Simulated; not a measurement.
```yaml
crystal:
  lattice:
    - [0.23366, 4.32677, 4.32673]
    - [4.32670, 0.23368, 4.32671]
    - [4.32672, 4.32677, 0.23366]
  atoms:
    - { symbol: Al, position: [0.00470, 0.99954, 0.00470] }
    - { symbol: W, position: [0.96613, 0.01748, 0.51746] }
    - { symbol: Al, position: [0.00798, 0.50802, 0.00799] }
    - { symbol: Al, position: [0.00471, 0.50470, 0.49954] }
    - { symbol: W, position: [0.51747, 0.01748, 0.96613] }
    - { symbol: Al, position: [0.49159, 0.99159, 0.49159] }
    - { symbol: Al, position: [0.49954, 0.50470, 0.00470] }
    - { symbol: W, position: [0.51749, 0.46609, 0.51749] }
    - { symbol: N, position: [0.24989, 0.26397, 0.24989] }
    - { symbol: N, position: [0.24108, 0.23670, 0.73670] }
    - { symbol: N, position: [0.24637, 0.74636, 0.24637] }
    - { symbol: N, position: [0.24989, 0.74988, 0.76396] }
    - { symbol: N, position: [0.73670, 0.23670, 0.24108] }
    - { symbol: N, position: [0.76582, 0.26581, 0.76582] }
    - { symbol: N, position: [0.76395, 0.74988, 0.24989] }
    - { symbol: N, position: [0.73670, 0.74109, 0.73670] }
```

The numbers are results of PBE (plane waves to 420 eV, PAW), not measurements. Scalar-relativistic, without spin–orbit coupling; with elements this heavy it can move edges by tenths of an eV. Its k-point mesh 5×5×5, Fermi–Dirac width 0.05 eV.

Problem. Give the composition and order of this alloy cell, and its volume and bond lengths.

Solution. A 16-atom cell of (Al,W)N started in the rock salt structure, site fractions Al 0.625, W 0.375, short-range order -0.07 in the first shell of the mixed sites (0 is random, a negative value favours unlike neighbours), space group R3m at the end, reached from a start without symmetry (P1).
- volume per atom = 9.31 Å³
- Al–N bonds = 2.060 Å on average, from 1.989 to 2.316 (30)
- N–W bonds = 2.202 Å on average, from 2.135 to 2.281 (18)
- coordination = six bonds per metal atom on average, as in rock salt, but of unequal length
